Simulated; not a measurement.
We look at the energy of configuration A over configuration B. The value is E(A) − E(B).

Cell A: a stack of composition Ti2CO2 on the in-plane vectors of Ti (hcp, P6₃/mmc) (0001), but not a cut of that crystal, 5 atoms, hexagonal cell of 2.94 Å (7.5 Å²), symmetry P-3m1 within 0.02 Å, 4.8 Å thick under 15 Å of vacuum, so it may be strained; planes from bottom to top: O | Ti | C | Ti | O; foreign atoms: C bound to 6 Ti at 2.19 Å; two times O bound to 3 Ti at 1.98 Å; a model cell; spin state with PBE: run without spin, k-point mesh 17×17×1.
```
CELL_PARAMETERS angstrom
      2.93985     0.00000     0.00000
      1.46993     2.54599     0.00000
      0.00000     0.00000    19.96585
ATOMIC_POSITIONS crystal
  C  0.00000 0.00000 0.50000
  Ti 0.33333 0.33333 0.56955
  Ti 0.66667 0.66667 0.43045
  O  0.00000 0.00000 0.62109
  O  0.00000 0.00000 0.37891
```

Cell B: a stack of composition Ti2CO2 on the in-plane vectors of Ti (hcp, P6₃/mmc) (0001), but not a cut of that crystal, 5 atoms, hexagonal cell of 2.94 Å (7.5 Å²), symmetry P-3m1 within 0.02 Å, 4.5 Å thick under 15 Å of vacuum, so it may be strained; planes from bottom to top: O | Ti | C | Ti | O; foreign atoms: C bound to 6 Ti at 2.15 Å; two times O bound to 3 Ti at 1.95 Å; a model cell; spin state with PBE: run without spin, k-point mesh 17×17×1.
```xyz
5
Lattice="2.9399 0.0000 0.0000 1.4699 2.5460 0.0000 0.0000 0.0000 19.9659" Properties=species:S:1:pos:R:3 pbc="T T T"
C      0.0000     0.0000     9.9829
Ti     1.4699     0.8487    11.3025
Ti     2.9399     1.6973     8.6634
O      2.9399     1.6973    12.2531
O      1.4699     0.8487     7.7127
```

Plane-wave PAW calculations with the program, its default PAW set, cutoff 420 eV, 500 eV for r2SCAN. The structures are at rest with PBE, within the held lattices; other levels are single points on them. Neutral cells; Fermi-Dirac smearing of at most 0.10 eV in the solids, energies taken to zero width. The lattices are those relaxed with PBE or held as stated, so at other levels the solids can be strained, which adds to the spread. A dispersion term (D3(BJ), or D4 for r2SCAN) was computed beside these levels and is taken off wherever the name lacks it. Nuclei at rest; no vibrational terms. Cells are local rest points, mostly with their start's symmetry. No correction for cell size. Cell A has symmetry P-3m1 within 0.02 Å and got no random move, so less symmetric positions, which may lie lower, weren't tried. Cell B has symmetry P-3m1 within 0.02 Å and got no random move, so less symmetric positions, which may lie lower, weren't tried.

Problem. Predict the value from r2SCAN.

Solution. 1.90 eV for A less B, so B lies lower.

Problem. How does the value move with the functional?

Solution. 
```csv
Functional,value (eV),less r2SCAN
PBE,1.70,-0.20
```

The levels shown span 0.20 eV, from PBE (1.70) to r2SCAN (1.90).
